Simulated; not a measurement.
# The (117) surface of germanium, unpaired: 0 pairs of surface atoms bonded, F on every dangling bond (bottom of the slab: built like the top, H on every dangling bond, free)

All values below come from PBE (plane waves to 420 eV, PAW).

Set-up: 74 atoms, 13.1 Å thick at the start with caps and adatoms (thin: gaps and levels are the slab's own); mesh 4x2x1; 0.025 eV smearing; dipole correction on; 8 atoms held, the rest relaxed; no symmetry held; no spin, no spin-orbit, no U. It is one candidate, not shown to be the stable structure of the face.

```yaml
gap_of_the_slab_on_its_k_mesh: 0.66 eV
highest_filled_level_below_the_top_vacuum_level: 7.20 eV
energy_released_by_relaxation: 22.11 eV
cost: roughly 5 core-hours
```
